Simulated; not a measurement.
## By hand: formation energy of the neutral 5 Ge_Si in Si (diamond, Fd-3m)

We look at the formation energy of the neutral 5 Ge_Si in Si (diamond, Fd-3m). Reaction: 27 Si (diamond) + 5 Ge (diamond) → cell A.

A: a supercell of 32 sites of Si (diamond, Fd-3m) with two times Ge on a Si site (3 Si at 2.39 Å and 1 Ge at 2.44 Å); Ge on a Si site (4 Si at 2.39 Å); Ge on a Si site (2 Si at 2.38 Å and 2 Ge at 2.44 Å) and more; the closest two of these centres are 2.4 Å apart, the farthest 6.0 Å; spin state with PBE: run without spin.

The program with PAW potentials; structures come from PBE relaxations, nuclei static, no net charge. The program runs with its default PAW set. Other levels take these structures. Cell A is held at the lattice of pure Si and only its atoms relax, so its energy includes the strain of fitting the larger Ge atoms into that fixed cell. The lattices of Si and Ge are those relaxed with PBE, so at other levels the solids can be strained, which adds to the spread. Larger cells are relaxed from a start prepared with the learned potential CHGNet, on a coarser mesh till forces fall under 0.03 eV/Å, which some starts already meet. Neither level's energies include a dispersion term. The cell is small for its defects, so this is an ordered compound on the host's lattice rather than an isolated defect.

Total energies of the cells in eV, at zero smearing width. They compare only within one column; the weights balance every element.

| cell | atoms | weight | PBE | PBEsol |
|---|---|---|---|---|
| A: Si:5 Ge_Si | 32 | +1 | -38641.29502 | -38047.45457 |
| Si (diamond) | 32 | −27/32 | -20345.79296 | -19887.54532 |
| Ge (diamond) | 2 | −5/2 | -8589.96473 | -8506.97249 |

PBE: (-38641.29502) − 27/32 × (-20345.79296) − 5/2 × (-8589.96473) = 0.380 eV.

PBEsol: (-38047.45457) − 27/32 × (-19887.54532) − 5/2 × (-8506.97249) = 0.093 eV.
